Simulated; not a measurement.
Worked example: zone-centre phonon calculation of CaAs₂Ru₂ (I4/mmm, 5 atoms in the cell).

Method: LDA (PW92), PAW files made with PBE (plane waves).

```xyz
5
Lattice="-2.1054 2.1054 5.2409 2.1054 -2.1054 5.2409 2.1054 2.1054 -5.2409" Properties=species:S:1:pos:R:3 pbc="T T T"
Ca     0.0000     0.0000     0.0000
As     0.0000     0.0000     3.8357
As     0.0000     0.0000     6.6461
Ru     2.1054     0.0000     2.6204
Ru     0.0000     2.1054     2.6204
```

Reference input (self-consistent single point, DFT, PBEsol, plane waves, PAW files made with PBE): kpoints.mp_grid.grid = 6 6 6; hamiltonian.xc = pbesol; hamiltonian.pseudopotentials = {kind: paw} (the program's default PAW files); scf.occupations.method = fermi_dirac; scf.occupations.width = 0.1 eV. This run's input differs from it in these lines:

Input:
```diff
@@ -15,3 +15,3 @@
 hamiltonian:
-  xc: pbesol
+  xc: lda
   pseudopotentials:
@@ -23,6 +23,4 @@
     width: 0.1
-output:
-  forces: true
-  eigenvalues: true
-  stress: true
+phonons:
+  method: dfpt
```

The program printed (abridged):

```
SCF iter   1: F=—  HF=-22844.788520 eV  |F-HF|=—  |Δ(HF+E_count)|=         —  Δρ=1.47e-1  dr2=4.47e1  ethr=3.10e-3  ⟨swp⟩=8.2  Hψ=8909  notcnv=0
all-band conjugate gradients solve this SCF's bands
preconditioner: auto → Kerker (q_TF=auto, 2.615 Å⁻¹)
SCF iter   2: F=—  HF=-22840.497331 eV  |F-HF|=—  |Δ(HF+E_count)|=    4.29e0  Δρ=4.78e-2  dr2=3.45e0  ethr=3.10e-3  ⟨swp⟩=4.0  Hψ=4572  notcnv=0
   [... lines left out ...]
SCF iter  13: F=—  HF=-22839.879957 eV  |F-HF|=—  |Δ(HF+E_count)|=  1.89e-10  Δρ=2.13e-7  dr2=4.52e-11  ethr=1.00e-12  ⟨swp⟩=2.0  Hψ=2803  notcnv=0
SCF iter  14: F=-22839.879957 eV  HF=-22839.879957 eV  |F-HF|=1.09e-11  |Δ(HF+E_count)|=    0.00e0  Δρ=6.33e-8  dr2=3.31e-12  ethr=1.00e-12  ⟨swp⟩=7.9  Hψ=9857  notcnv=0
the search or the solves at the SCF's close seem to have found levels that the self-consistency loop had missed (the run counts 1) …
SCF 1 converged in 14 iterations: F = -22839.879957 eV  dr2 = 3.31e-12
DFPT response loops at Γ: preconditioner auto → Kerker (q_TF=auto, 2.615 Å⁻¹) (partly filled bands, converged f_vac=0.000) …
Free energy (F): -22839.879957 eV
Internal energy: -22839.825308 eV  (E = F + TS)
E sigma→0 (E₀):  -22839.852632 eV
Entropy (-TS):   -0.054649 eV (-10.930 meV/atom)
Fermi energy:    13.792397 eV
--- Phonons (Γ-DFPT): 6 representative perturbations + reference, on 46 of 216 k-points (Σ response iterations 21) ---
  k mesh reduced under 4 symmetry operations, with k and −k counted as one. Each operation leaves every solved displacement unchanged or reverses it
  ASR residual: 6.184e-4 → 0.000e0 eV/Å²; symmetrization residual: 5.595e-6 eV/Å²
  ASR residual per site (eV/Å²): 2.15e-4 4.97e-5 4.97e-5 6.18e-4 6.18e-4
  Γ frequencies (cm⁻¹): 0.00 0.00 0.00 111.46 111.46 131.25 136.09 143.05 143.05 226.87 235.38 235.38 237.13 255.14 255.14
  non-analytic LO–TO correction: not included (Born effective charges unavailable; polar crystals: no LO–TO splitting at Γ)
```

The run converged in 14 iterations. 

Summary of the result:
* **Free energy E − TS (on the zero of these files)**: -22839.8800 eV
* **Fermi level (on the code's own zero)**: 13.79 eV
* **Zone-centre frequencies (cm⁻¹; negative means imaginary)**: 0, 0, 0, 111, 111, 131, 136, 143, 143, 227, 235, 235, 237, 255, 255

The starting cell comes from a database of computed structures (which also holds hypothetical and non-ambient phases and stackings), without a prior relaxation at this level. Its lattice was rescaled by a random factor within 2.5 % of one. Spin polarisation is off.

Cost on one core of a shared machine: roughly 3 min.
